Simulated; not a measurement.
Smallest direct gap on the k points sampled of HgSe (P3₂21, No. 154, 6 atoms in the cell; start mp-1018722; a measured phase of this formula has another space group) at several levels of theory

No measured value is used here.

| level (code) | value (eV) | cell (Å³/atom) |
|---|---|---|
| PBEsol | 0.67 | 25.32 |
| dielectric-dependent PBEsol hybrid | 0.97 | 25.32 |
| HSE06 | 1.27 | 25.32 |
| PBE0 | 1.86 | 25.32 |

At these levels the smallest gap is indirect and lower: PBEsol 0.60, dielectric-dependent PBEsol hybrid 0.89, HSE06 1.17, PBE0 1.75 eV. Computed values are for a static lattice. Spin–orbit coupling is included only where a level's name says +SOC; with heavier elements it mostly lowers gaps and can invert bands.  The dielectric-dependent PBEsol hybrid took an exact-exchange fraction of 0.074 (1/ε∞ as computed). Values are at the PBEsol cell; PBEsol at the level's own equilibrium cell. Cutoffs and k meshes differ between the levels. The program's density-functional and Hartree–Fock values are scalar-relativistic unless marked +SOC, with PAW data made under PBE.

A start named mp-… is a Materials Project structure, which need not be a measured phase.

The program is a first-principles code.
